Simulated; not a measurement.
Start of a relaxation of a free triangular strip chain of I atoms:

```
CELL_PARAMETERS angstrom
     14.00000     0.00000     0.00000
      0.00000    11.00000     0.00000
      0.00000     0.00000     3.13200
ATOMIC_POSITIONS crystal
  I  0.40679 0.50000 0.00000
  I  0.59321 0.50000 0.50000
```

These are PBE (plane waves to 420 eV, PAW) values and carry that method's errors. Mesh 1×1×96. No spin polarisation, so a magnetic state wasn't tested. One-dimensional cell, 14 Å by 11 Å across. A hypothetical model. Values not marked SOC lack spin–orbit coupling. Fermi–Dirac width 0.02 eV. The period and the distance between the rows are free, but the start's symmetry keeps the strip flat and the rows shifted by half a period, and the two-atom cell leaves no room for iodine to pair up into I₂ molecules along the axis.

Q: What does it relax into, and how much energy is released?

A: The strip comes apart into two straight, evenly spaced rows, and the free energy falls by 0.743 eV a period. The rows still repel each other weakly (0.007 eV/Å on each atom) where the relaxation stops, so the distance between them isn't a settled value.

```
CELL_PARAMETERS angstrom
     14.00000     0.00000     0.00000
      0.00000    11.00000     0.00000
      0.00000     0.00000     2.93820
ATOMIC_POSITIONS crystal
  I  0.33978 0.50000 0.00000
  I  0.66022 0.50000 0.50000
```
